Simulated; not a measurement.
Point-defect migration in fcc Rh

Some mobile defects of fcc Rh. Level of theory: PBE, PAW (plane waves to 420 eV).

Barriers are those of the lowest checked hop between equivalent sites (a dopant's own exchange with the vacancy apart), from the lowest site run (climbing-image NEB, static, fixed cells, no finite-size terms; on the finer meshes named, energies are single points at the band's geometries). One hop need not carry long-range diffusion, and untried routes could be lower. Saddle orders were checked for a part of the study's bands only and are not shown. Vacancies start on their lattice site; split forms were not set up.

| Defect | Route | Hop (Å) | Direction in the unit cell | Neighbours at the saddle | Cell |
|---|---|---|---|---|---|
| Ti-vacancy pair (Ti on Rh, Rh vacant), charge 0 | a nearby Rh jumps into the vacancy (Ti-vacancy distance between ideal sites 2.71 Å throughout) | 2.69 | (-0.50, 0.50, 0.00) | Rh at 2.51, Rh at 2.51, Rh at 2.62, 2 Rh at 2.86; Ti at 2.33 Å | 32 sites, 4×4×4 shifted |
| Ru-vacancy pair (Ru on Rh, Rh vacant), charge 0 | a nearby Rh jumps into the vacancy (Ru-vacancy distance between ideal sites 2.71 Å throughout) | 2.63 | (-0.49, 0.49, 0.00) | Rh at 2.46, Rh at 2.52, Rh at 2.55, 2 Rh at 2.86, 2 Rh at 3.12; Ru at 2.43 Å | 32 sites, 4×4×4 shifted |
| Rh vacancy, charge 0 | a nearby Rh jumps into the vacancy | 2.67 | (0.00, 0.49, -0.49) | 4 Rh at 2.49, 4 Rh at 2.98 Å | 32 sites, 5×5×5 shifted |

Task: Estimate the barrier of each hop, and say whether their order is resolved.

Result: Ti-vacancy pair (Ti on Rh, Rh vacant), charge 0: 1.73 eV; Ru-vacancy pair (Ru on Rh, Rh vacant), charge 0: 1.79 eV; Rh vacancy, charge 0: 1.84 eV. The order is not resolved: neighbouring values differ by less than the calculation's error of about 0.1 eV, and the vacancy's barrier alone moves from 1.75 to 1.84 eV between the 3×3×3 and 5×5×5 meshes.
